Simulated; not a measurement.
# A constructed model of the (111) surface of fcc Cu, (√3x√3)R30° layer of Br, one a cell, on the site that continues the host's stacking (bottom of the slab: a bare face, its two planes held)

Computed with PBE (plane waves to 420 eV, PAW).

Slab: 19 atoms, 12.7 Å thick at the start with caps and adatoms (thin: gaps and levels are the slab's own); k 10x10x1, smearing 0.1 eV, dipole-corrected; 6 atoms held, the rest relaxed; symmetry of the start imposed; no spin, no spin-orbit, no U. It is one candidate, not shown to be the stable structure of the face.

| Item | Value |
|---|---|
| work function of the top face | 5.02 eV |
| energy released by relaxation | 0.079 eV |
| cost | about 9 core-minutes (a rough figure) |
